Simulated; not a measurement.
A 73-atom cell of K interstitial in alpha quartz, charge +1, off equilibrium (a step of a relaxation). Level of theory: PBE, PAW (plane waves to 420 eV). 2×2×2 Γ-centred k-points, no spin polarisation. The relaxation began from host sites, with small random moves. Other starts of this defect can end lower.

```
73
Lattice="10.042 0.000 0.000 -5.021 8.697 0.000 0.000 0.000 11.019" Properties=species:S:1:pos:R:3 pbc="T T T"
Si    -1.185     2.058     1.836
Si     2.328    -0.047     3.598
Si     1.298     2.283    -0.031
O     -1.055     3.215     2.980
O      0.240     1.805     1.121
O      1.465     1.088     4.377
O      0.851     3.686     4.846
O      3.267     0.648     2.493
O      2.737     2.555     0.653
Si    -1.165     2.083     7.376
Si     2.389     0.003     9.190
Si     1.335     2.255     5.517
O     -1.059     3.251     8.496
O      0.262     1.797     6.681
O      1.418     1.116     9.867
O      0.823     3.678    10.316
O      3.394     0.703     8.069
O      2.767     2.525     6.303
Si    -3.734     6.410     1.807
Si    -0.108     4.332     3.674
Si    -1.202     6.637     0.013
O     -3.637     7.572     2.937
O     -2.289     6.152     1.118
O     -1.080     5.436     4.364
O     -1.739     7.971     4.724
O      0.831     5.037     2.552
O      0.233     6.904     0.733
Si    -3.701     6.421     7.343
Si    -0.114     4.371     9.187
Si    -1.191     6.622     5.513
O     -3.579     7.589     8.467
O     -2.272     6.139     6.625
O     -1.070     5.490     9.889
O     -1.692     8.014    10.325
O      0.835     5.053     8.046
O      0.256     6.841     6.175
Si     3.779     2.045     1.788
Si     7.432    -0.041     3.685
Si     6.349     2.283    -0.009
O      3.972     3.260     2.921
O      5.222     1.821     1.096
O      6.496     1.139     4.394
O      5.910     3.643     4.760
O      8.376     0.680     2.556
O      7.774     2.533     0.715
Si     3.851     2.079     7.378
Si     7.405     0.005     9.169
Si     6.382     2.309     5.602
O      3.950     3.246     8.531
O      5.321     1.845     6.666
O      6.449     1.131     9.867
O      5.859     3.672    10.332
O      8.362     0.698     8.055
O      7.824     2.590     6.246
Si     1.307     6.432     1.859
Si     4.941     4.350     3.664
Si     3.794     6.638     0.001
O      1.419     7.640     2.980
O      2.737     6.159     1.141
O      3.961     5.444     4.399
O      3.369     7.992     4.802
O      5.835     5.024     2.504
O      5.241     6.896     0.681
Si     1.311     6.429     7.322
Si     4.902     4.373     9.203
Si     3.838     6.597     5.505
O      1.427     7.606     8.450
O      2.750     6.150     6.627
O      3.938     5.479     9.889
O      3.315     8.024    10.314
O      5.846     5.042     8.057
O      5.275     6.873     6.202
K      4.122     1.571     4.572
```

Task: Which atoms (counted from 1) feel the largest forces, and how much energy is released by the end of this relaxation?

Result: 
```
atom     Fx     Fy     Fz  size (eV/Å)
----  -----  -----  -----  -----------
Si48   3.46   0.59  -2.20         4.14
Si46   0.66   0.69   3.22         3.35
Si12  -1.78   0.98   0.88         2.22
O50   -1.50  -0.33   1.54         2.18
Si38   0.78   1.85   0.19         2.02
Si37   0.32   1.15  -1.52         1.93
```
Relaxation lowers the energy by 2.13 eV.
